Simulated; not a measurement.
# Short convergence ladders for Sr₂CuBr₂O₂ (I4/mmm, 7 atoms in the cell)

```xyz
7
Lattice="-2.0030 2.0030 9.4945 2.0030 -2.0030 9.4945 2.0030 2.0030 -9.4945" Properties=species:S:1:pos:R:3 pbc="T T T"
Sr     0.0000     0.0000    11.2018
Sr     0.0000     0.0000     7.7872
Cu     0.0000     0.0000     0.0000
Br     0.0000     0.0000    15.8009
Br     0.0000     0.0000     3.1881
O      2.0030     0.0000     0.0000
O      0.0000     2.0030     0.0000
```

Base method: LDA (PW92), default PAW files made with PBE (plane waves).

Base settings: basis.ecutwfc = 420 eV; kpoints.mp_grid.grid = 6 6 6; hamiltonian.xc = lda; hamiltonian.pseudopotentials = {kind: paw} (the program's default PAW files); scf.occupations.method = gaussian; scf.occupations.width = 0.1 eV.

Core times come from one kind of shared machine, to one figure; runs under 30 s give none.

**Zone-centre phonons against the cutoff**

In this ladder: phonons.method = dfpt.

The mesh stays at the base's, so the ladder's end is converged at best in this setting alone.

Frequencies are those of the unrelaxed cell, without the LO-TO term of polar crystals.

Only quantities that move along the ladder and can be compared are tabulated.

```tsv
basis.ecutwfc	highest zone-centre frequency (cm⁻¹)	lowest optical frequency (cm⁻¹)	core time / last (rough)
210 eV	684.5	54.8	0.3
250 eV	434.4	56.4	0.5
355 eV	420.9	52.4	0.8
420 eV	421.5	52.8	1
```

Coarsest basis.ecutwfc that holds the lowest optical frequency within 1 cm⁻¹ of the last step, with all finer ones: 355 eV; the step before is off by 3.6 cm⁻¹.

Coarsest basis.ecutwfc that holds the highest zone-centre frequency within 10 cm⁻¹ of the last step, with all finer ones: 355 eV; the step before is off by 13 cm⁻¹.

**The force threshold of a relaxation**

On Sr₂CuBr₂O₂ (I4mm, 7 atoms in the cell): one atom moved by 0.15 angstrom.

In this ladder: relax = atoms.

The mesh stays at the base's, so the ladder's end is converged at best in this setting alone.

Only quantities that move along the ladder and can be compared are tabulated.

```tsv
relax.f_tol	free energy less the last step's (meV/atom)	largest force left (eV/Å)	relaxation steps	core time / last (rough)
0.2 eV/Å	1.15	0.1700	3	0.5
0.05 eV/Å	0.01	0.0113	5	0.7
0.02 eV/Å	0.01	0.0113	5	0.6
0.001 eV/Å	0.00	0.0001	8	1
```

Coarsest relax.f_tol that holds the free energy within 0.5 meV/atom of the last step, with all finer ones: 0.05 eV/Å; the step before is off by 1.2 meV/atom.

The largest force left is below 0.02 eV/Å from relax.f_tol = 0.05 eV/Å on. The 0.02 eV/Å run stops at the same step, since the force there already meets both thresholds.

On the base run: the starting cell comes from a database of computed structures (which also holds hypothetical and non-ambient phases and stackings), without a prior relaxation at this level. Its lattice was rescaled by up to half a per cent. Spin polarisation is off; with an odd number of electrons in the cell that forces a metal, and a magnetic state may lie lower. In the base run, with a pressure of about -6 GPa the cell is away from its equilibrium volume at this level.

Keys are those of the program.
